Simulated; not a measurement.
Most stable of the computed structures of the (100) surface of silicon against the chemical potentials. Δμ(H) counts from half an H2 molecule at 0 K. Candidates: unpaired: 0 pairs of surface atoms bonded, no caps; 1 pair of surface atoms bonded, no caps; 1 pair of surface atoms bonded, H on every dangling bond; unpaired: 0 pairs of surface atoms bonded, H on every dangling bond; 1 pair of surface atoms bonded, H on 1 of 2 dangling bonds, none on a paired Si at depth 0.0 Å. Reservoirs: Si: silicon. These are constructed structures in small cells; real faces may alloy, dewet or reconstruct in larger ones, and not all known structures of the face are among them. Slabs of 20 Si atoms a cell, Fermi-Dirac smearing of 0.025 eV. Bottom of the slabs: built like the top, H on every dangling bond, free. Relaxed from the named starts with such symmetry as they have, on meshes of like density; energies extrapolated to zero smearing; spin only where a row says so; no spin-orbit coupling, no U. Brackets mark spin-polarised runs, whose order is one that fits the cell.

Method: PBE (plane waves to 420 eV, PAW).

```json
[
 {"Δμ(H) (eV)": "-2.0", "lowest structure": "___"},
 {"Δμ(H) (eV)": "-1.5", "lowest structure": "___"},
 {"Δμ(H) (eV)": "-1.0", "lowest structure": "___"},
 {"Δμ(H) (eV)": "-0.5", "lowest structure": "1 pair of surface atoms bonded, H on every dangling bond"},
 {"Δμ(H) (eV)": "0.0", "lowest structure": "1 pair of surface atoms bonded, H on every dangling bond"}
]
```

Q: Some entries are withheld; supply them.

A: 
- -2.0, lowest structure: 1 pair of surface atoms bonded, no caps
- -1.5, lowest structure: 1 pair of surface atoms bonded, no caps
- -1.0, lowest structure: 1 pair of surface atoms bonded, no caps
